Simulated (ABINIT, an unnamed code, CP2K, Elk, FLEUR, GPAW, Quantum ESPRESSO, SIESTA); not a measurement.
## One structure in several programs: AlN (P6_3mc, 4 atoms in the cell)

Self-consistent single point.

```xyz
4
Lattice="3.0932 0.0000 0.0000 -1.5466 2.6788 0.0000 0.0000 0.0000 4.9603" Properties=species:S:1:pos:R:3 pbc="T T T"
Al     1.5466     0.8929     2.4766
Al     0.0000     1.7859     4.9567
N      1.5466     0.8929     4.3686
N      0.0000     1.7859     1.8884
```

All programs got the same cell, k-point mesh and kind of occupations (in the unnamed code's words: kpoints.mp_grid.grid = 6 6 4; scf.occupations.method = fermi_dirac; scf.occupations.width = 0.02 eV); potentials, basis and cutoffs are each program's usual ones.

| code | model | pressure (GPa) | largest force (eV/Å) | gap on the mesh (eV) | k-points | cutoff |
|---|---|---|---|---|---|---|
| Elk | PBE, all-electron FP-LAPW, Elk's shipped species files, default APW+lo basis | – | – | 4.317 | 28 | rgkmax 7 |
| FLEUR | PBE, all-electron FLAPW (FLEUR), scalar-relativistic valence | – | 0.019 | 4.366 | 21 | Kmax 4.6 1/bohr |
| CP2K | PBE, GPW, DZVP-MOLOPT-SR-GTH basis, GTH-PBE potentials (GTH_POTENTIALS) | 6.62 | – | 4.478 | 76 | grid 400 Ry |
| GPAW | PBE, GPAW PAW datasets PBE (gpaw-data 1.0.1) | – | 0.017 | 4.366 | 21 | 900 eV |
| SIESTA | GGA PBE, numerical atomic orbitals DZP, PseudoDojo PBE standard norm-conserving potentials (rewritten from UPF to PSML) | 9.34 | 0.020 | 4.484 | 89 | grid 300 Ry |
| Quantum ESPRESSO | PBE, SSSP 1.1.2 efficiency (PBE) pseudopotentials | 7.66 | 0.017 | 4.364 | 21 | 45 Ry |
| ABINIT | PBE, norm-conserving pseudopotentials (PseudoDojo nc-sr-05 PBE standard) | 6.96 | 0.017 | 4.354 | 21 | 42 Ha |
| unnamed code | PBE, default PAW files | 6.83 | 0.018 | 4.346 | 21 | default |

A dash marks a value that a program does not give, or that is left out as unsure.

Gaps are read on the mesh.

The spread over the programs that give each value: pressure within 2.72 GPa; gap on the mesh within 0.167 eV.

The starting cell comes from a database of computed structures (which also holds hypothetical and non-ambient phases and stackings), without a prior relaxation at this level. Its lattice was rescaled by a random factor within 2.5 % of one. On the unnamed code's run: In the base run, with a pressure of about 7 GPa the cell is away from its equilibrium volume at this level.

### Question
Why do the programs differ, and what cannot be compared?

### Answer
Differences of this kind can come from the potentials, where these differ, and from what each basis and cutoff leave unconverged. The zero of total energies and Fermi levels follows the potentials and each program's conventions, so they are not compared here. CP2K and SIESTA use small atom-centred bases, whose incompleteness enters pressures, forces and empty levels differently from a plane-wave cutoff. Elk and FLEUR treat all electrons, but the usual bases taken here (sphere radii, linearisation, local orbitals, empty states) were not tested for convergence, so the values are no reference for the others. The unnamed code's pressure is given at a fixed set of plane waves, as the other plane-wave codes print theirs; with its correction for the finite basis it is 7.33 GPa (the shift of 0.50 GPa shows how far the cutoff is from converged). The pressure of GPAW is left out: its cutoff lies under the one at which its stress was checked. The programs reduce the same mesh by symmetry to different extents, which changes the work and not the result. In the pressure, SIESTA (by 2.38) lies more than 1 GPa from the median of the plane-wave programs. In the gap, SIESTA (by 0.125) lies more than 0.12 eV from the median of the plane-wave programs.

The unnamed code is a quantum-chemistry and plane-wave program.

Keys are those of the unnamed code.
